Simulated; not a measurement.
LiF under load (space group R-3m): band-edge transport data

Input:

```xyz
2
Lattice="0.0356 2.0012 2.0012 2.0012 0.0356 2.0012 2.0012 2.0012 0.0356" Properties=species:S:1:pos:R:3 pbc="T T T"
Li     0.0000     0.0000     0.0000
F      2.0190     2.0190     2.0190
```

The numbers are results of r2SCAN, rigid bands (plane waves, PAW, scalar-relativistic), not measurements. Condition of this run: biaxial stress in (111) of 3.6 GPa (compression positive) (the target of the relaxation). Cell: cell and atoms relaxed with PBEsol, then loaded as said.

```json
{
  "band_gap": "10.44 eV",
  "electron conductivity mass (300 K, dilute)": "0.91 mₑ",
  "hole conductivity mass (300 K, dilute)": "3.3 mₑ",
  "effective density of states N_c (300 K)": "2.1e19 cm⁻³",
  "effective density of states N_v (300 K)": "1.1e21 cm⁻³",
  "density_of_states_mass_electrons": "0.90 mₑ",
  "density_of_states_mass_holes": "12.3 mₑ",
  "Seebeck coefficient, n-type 1e19 cm⁻³, 300 K": "-284 μV/K",
  "best n-type power factor at 300 K for τ = 10 fs (along x, y or z, equal by symmetry; densities from 1e16 to 1e21 cm⁻³ tried, whether or not they can be reached)": "3.9 μW/(cm·K²) at 1e20 cm⁻³",
  "Seebeck coefficient, p-type 1e19 cm⁻³, 300 K": "606 μV/K"
}
```

Rigid bands; masses and Seebeck coefficients take one relaxation time τ for all states and one kind of carrier; polarons and phonon drag are left out. Spin-orbit coupling is left out. Geometry: cell and atoms relaxed with PBEsol.
